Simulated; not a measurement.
# SiH3 on the 1x1 (0001) surface of hcp Ru, one in a 2x2 cell, started at the site 'hollow Ru-Ru-Ru over Ru at depth 2.1 Å'

Method: r2SCAN, at the PBE geometry (plane waves to 500 eV, PAW).

Set-up: 20 atoms, 6.3 Å thick at the start under the adsorbate (thin: gaps and levels are the slab's own); mesh 6x6x1; 0.1 eV smearing; dipole correction on; single point; on the structure that PBE left under its start's symmetry; no spin, no spin-orbit, no U, no dispersion correction. At the end its Si is bonded to 3 Ru, and the SiH3 lies flat: each H sits over one of these Ru atoms, and the Si-H bonds are stretched to 1.69 Å. In PBE it is, or lies within 0.03 eV of, the lowest of the starts that converged; the order may differ at this level.

The adsorption energy against SiH4(g) − ½ H2(g) at the same level comes out as -1.74 eV and the work function of the top face is 4.87 eV. The change of the work function is -0.13 eV. The change of the step from the bottom to the top vacuum level, against the clean slab is -0.14 eV, the height of the binding atom over the mean of the host atoms within 0.3 Å of the top one is 1.879 Å and the nearest host atoms of the binding atom comes out as Ru at 2.46 Å, Ru at 2.46 Å, Ru at 2.46 Å. The cost is about 2.3 core-minutes (a rough figure).

A negative adsorption energy means that the adsorbate is more stable on the surface than in its reference.
